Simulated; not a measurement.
## What tensor shear ε_xy = +0.71 % does to InBi

Base system: InBi (space group P4/nmm, No. 129; a = 4.922 Å, c = 4.860 Å; relaxed with 0.1 eV smearing). Axes: x, y, z lie along a, b, c of the conventional cell.

It is then changed as follows: tensor shear ε_xy = +0.71 % (engineering shear γ = 0.0142); the atoms relax in the strained cell.

Level of theory: PBE-D3(BJ), without spin-orbit coupling, earlier PAW set. Γ-centred 12×12×12 mesh, Fermi–Dirac width 0.1 eV.

The volume per atom remains 29.44 Å³ and the space group goes from P4/nmm (No. 129) to Cmme (No. 67). The energy goes up by 0.4 meV/atom and the pressure (mean of the normal stresses, compression positive) is still 0.0 GPa. The band gap is still zero and the stress (xx, yy, zz, yz, xz, xy; compression positive) comes out as (0.0, 0.0, 0.0, 0.0, 0.0, -0.3) GPa.

Cost of the whole job for the changed cell (relaxation, final SCF and bands): roughly 60 core-seconds.

Whether these cells are dynamically stable was not tested.
